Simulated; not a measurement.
By hand: surface energy of the Zr(0001) slab, the mean of its two faces

We look at the surface energy of the Zr(0001) slab, the mean of its two faces. Reaction: 6 Zr (hcp) → cell A.

A: a slab of Zr (hcp, P6₃/mmc) cut along (0001), 6 atoms, hexagonal cell of 3.23 Å (9.0 Å²), symmetry P-3m1, 12.7 Å thick under 16 Å of vacuum, in-plane vectors held at the crystal's; planes from bottom to top: Zr × 6; all atoms within 0.5 Å of the crystal's sites, so no reconstruction; spin state with PBE: run without spin.

The program with PAW potentials; structures come from PBE relaxations, nuclei static, no net charge. The program runs with its default PAW set. Other levels take these structures. The lattices are those relaxed with PBE, so at other levels the solids can be strained, which adds to the spread.

Total energies of the cells in eV, at zero smearing width. They compare only within one column; the weights balance every element.

| cell | atoms | weight | r2SCAN+D4 | PBEsol |
|---|---|---|---|---|
| A: Zr(0001) slab | 6 | +1 | -25168.44109 | -24769.76638 |
| Zr (hcp) | 2 | −3 | -8390.17265 | -8257.24773 |

r2SCAN+D4: (-25168.44109) − 3 × (-8390.17265) = 2.0769 eV; dividing by 2 × 9.039 Å² and converting at 16.022 J/m² per eV/Å² gives 1.84 J/m².

PBEsol: (-24769.76638) − 3 × (-8257.24773) = 1.9768 eV; dividing by 2 × 9.039 Å² and converting at 16.022 J/m² per eV/Å² gives 1.75 J/m².
